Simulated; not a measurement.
Partial pair distribution functions of a relaxed model of amorphous Si₂₄O₄₉Sr, broadened by 0.06 Å; density 2.29 g/cm³. Level of theory: PBE, scalar-relativistic without spin-orbit coupling (plane waves to 420 eV, PAW).

It comes from a melt-quench run on a machine-learned potential (CHGNet), relaxed afterwards by DFT. O atoms were pushed apart under 1.9 Å during the dynamics, to hinder bonds among them. The hot cell started wider than the set density and was brought back towards it in steps. It is the lowest in DFT energy of 2 quenches. It is a model cell: composition and starting density were chosen by hand, and all elements were melted together. No dispersion term was used. Its density started from a set value of 2.29 and ended at 2.29 g/cm³. Cooling (nominally 400 K/ps over its main leg) ran many orders faster than in experiment, which tends to leave more defects and strain. One small periodic cell is one sample of the glass; other quenches scatter about these values. The volume was held where the preparation left it and the shape relaxed, at a PBE pressure of 1.4 GPa. Stress components on the final sampling reach 1.4 GPa.

```json
[
 {"r (Å)": "1.35", "g Si-O": "0.00", "g O-Sr": "0.00", "g Si-Si": "0.00", "g O-O": "0.00"},
 {"r (Å)": "1.45", "g Si-O": "0.35", "g O-Sr": "0.00", "g Si-Si": "0.00", "g O-O": "0.00"},
 {"r (Å)": "1.55", "g Si-O": "8.00", "g O-Sr": "0.00", "g Si-Si": "0.00", "g O-O": "0.00"},
 {"r (Å)": "1.65", "g Si-O": "16.04", "g O-Sr": "0.00", "g Si-Si": "0.00", "g O-O": "0.00"},
 {"r (Å)": "1.75", "g Si-O": "2.96", "g O-Sr": "0.00", "g Si-Si": "0.00", "g O-O": "0.00"},
 {"r (Å)": "1.85", "g Si-O": "0.06", "g O-Sr": "0.00", "g Si-Si": "0.00", "g O-O": "0.00"},
 {"r (Å)": "1.95", "g Si-O": "0.00", "g O-Sr": "0.00", "g Si-Si": "0.00", "g O-O": "0.00"},
 {"r (Å)": "2.05", "g Si-O": "0.00", "g O-Sr": "0.03", "g Si-Si": "0.00", "g O-O": "0.00"},
 {"r (Å)": "2.15", "g Si-O": "0.00", "g O-Sr": "1.37", "g Si-Si": "0.00", "g O-O": "0.00"},
 {"r (Å)": "2.25", "g Si-O": "0.00", "g O-Sr": "4.75", "g Si-Si": "0.01", "g O-O": "0.01"},
 {"r (Å)": "2.35", "g Si-O": "0.00", "g O-Sr": "1.07", "g Si-Si": "0.23", "g O-O": "0.10"},
 {"r (Å)": "2.45", "g Si-O": "0.00", "g O-Sr": "0.20", "g Si-Si": "0.27", "g O-O": "0.47"},
 {"r (Å)": "2.55", "g Si-O": "0.00", "g O-Sr": "1.95", "g Si-Si": "0.02", "g O-O": "3.17"},
 {"r (Å)": "2.65", "g Si-O": "0.00", "g O-Sr": "2.60", "g Si-Si": "0.01", "g O-O": "6.33"},
 {"r (Å)": "2.75", "g Si-O": "0.04", "g O-Sr": "0.56", "g Si-Si": "0.29", "g O-O": "4.03"},
 {"r (Å)": "2.85", "g Si-O": "0.08", "g O-Sr": "0.01", "g Si-Si": "1.82", "g O-O": "1.26"},
 {"r (Å)": "2.95", "g Si-O": "0.13", "g O-Sr": "0.00", "g Si-Si": "4.94", "g O-O": "0.48"},
 {"r (Å)": "3.05", "g Si-O": "0.22", "g O-Sr": "0.00", "g Si-Si": "5.06", "g O-O": "0.55"},
 {"r (Å)": "3.15", "g Si-O": "0.43", "g O-Sr": "0.09", "g Si-Si": "2.50", "g O-O": "0.47"},
 {"r (Å)": "3.25", "g Si-O": "0.73", "g O-Sr": "1.52", "g Si-Si": "0.68", "g O-O": "0.39"},
 {"r (Å)": "3.35", "g Si-O": "1.10", "g O-Sr": "1.61", "g Si-Si": "0.04", "g O-O": "0.50"},
 {"r (Å)": "3.45", "g Si-O": "1.32", "g O-Sr": "0.11", "g Si-Si": "0.00", "g O-O": "0.37"},
 {"r (Å)": "3.55", "g Si-O": "1.29", "g O-Sr": "0.14", "g Si-Si": "0.00", "g O-O": "0.43"},
 {"r (Å)": "3.65", "g Si-O": "1.28", "g O-Sr": "0.87", "g Si-Si": "0.01", "g O-O": "0.62"},
 {"r (Å)": "3.75", "g Si-O": "1.25", "g O-Sr": "0.35", "g Si-Si": "0.15", "g O-O": "0.66"},
 {"r (Å)": "3.85", "g Si-O": "1.43", "g O-Sr": "0.47", "g Si-Si": "0.31", "g O-O": "0.74"},
 {"r (Å)": "3.95", "g Si-O": "1.63", "g O-Sr": "1.84", "g Si-Si": "0.36", "g O-O": "0.84"},
 {"r (Å)": "4.05", "g Si-O": "1.77", "g O-Sr": "2.91", "g Si-Si": "0.66", "g O-O": "0.59"},
 {"r (Å)": "4.15", "g Si-O": "1.72", "g O-Sr": "2.16", "g Si-Si": "0.82", "g O-O": "0.58"},
 {"r (Å)": "4.25", "g Si-O": "1.72", "g O-Sr": "1.40", "g Si-Si": "1.33", "g O-O": "0.88"},
 {"r (Å)": "4.35", "g Si-O": "0.90", "g O-Sr": "0.79", "g Si-Si": "1.06", "g O-O": "1.02"},
 {"r (Å)": "4.45", "g Si-O": "0.57", "g O-Sr": "0.44", "g Si-Si": "0.78", "g O-O": "1.02"},
 {"r (Å)": "4.55", "g Si-O": "0.63", "g O-Sr": "1.82", "g Si-Si": "0.80", "g O-O": "0.98"},
 {"r (Å)": "4.65", "g Si-O": "0.77", "g O-Sr": "1.95", "g Si-Si": "0.73", "g O-O": "0.99"},
 {"r (Å)": "4.75", "g Si-O": "0.73", "g O-Sr": "1.07", "g Si-Si": "0.71", "g O-O": "1.10"},
 {"r (Å)": "4.85", "g Si-O": "0.73", "g O-Sr": "1.08", "g Si-Si": "0.74", "g O-O": "1.24"},
 {"r (Å)": "4.95", "g Si-O": "0.59", "g O-Sr": "0.63", "g Si-Si": "1.38", "g O-O": "1.44"},
 {"r (Å)": "5.05", "g Si-O": "0.66", "g O-Sr": "1.43", "g Si-Si": "1.94", "g O-O": "1.42"}
]
```

Within 1.90 Å each Si has 4.00 O neighbours on average.
